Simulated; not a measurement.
zinc blende ZnS, (001) cell, strained to ZnSe +3.0% (held in plane at the lattice of ZnSe strained by +3 %): strain +8.48 and +8.48 % in plane, -10.42 % along the normal after relaxing.

```
CELL_PARAMETERS angstrom
      4.17559     0.00000     0.00000
      0.00000     4.17559     0.00000
      0.00000     0.00000     4.87657
ATOMIC_POSITIONS crystal
  Zn 0.00000 0.00000 0.00000
  S  0.50000 0.00000 0.25000
  Zn 0.50000 0.50000 0.50000
  S  0.00000 0.50000 0.75000
```

Levels used, each named beside its values: PBE (plane waves to 420 eV, PAW); r2SCAN (plane waves to 500 eV, PAW); PBE with spin-orbit coupling (plane waves to 420 eV, PAW); HSE06 (plane waves to 420 eV, PAW); HSE06 with spin-orbit coupling (plane waves to 420 eV, PAW). Geometries and values that name no level are of the first. Values not marked SOC have no spin–orbit coupling; PBE gaps are too small against experiment. Its k-point mesh 8×8×6, Fermi–Dirac width 0.01 eV. HSE06 ran on meshes of its own (5×5×4, 4×4×3); its edges and gaps are taken over the mesh and over extra points off it, mostly where PBE has its edges.

All levels ran on one geometry.

```csv
level,mesh,gap (eV),valence edge over the mean potential (eV),conduction edge (eV)
PBE,8×8×6,1.40,1.97,3.37
r2SCAN,8×8×6,1.94,1.70,3.64
HSE06,5×5×4,?,?,?
PBE+SOC,8×8×6,1.39,1.98,3.37
HSE06+SOC,4×4×3,?,?,?
```

Fill in the missing entries.


- HSE06, gap (eV): 2.56
- HSE06, valence edge over the mean potential (eV): 1.28
- HSE06, conduction edge (eV): 3.84
- HSE06+SOC, gap (eV): 2.56
- HSE06+SOC, valence edge over the mean potential (eV): 1.28
- HSE06+SOC, conduction edge (eV): 3.84
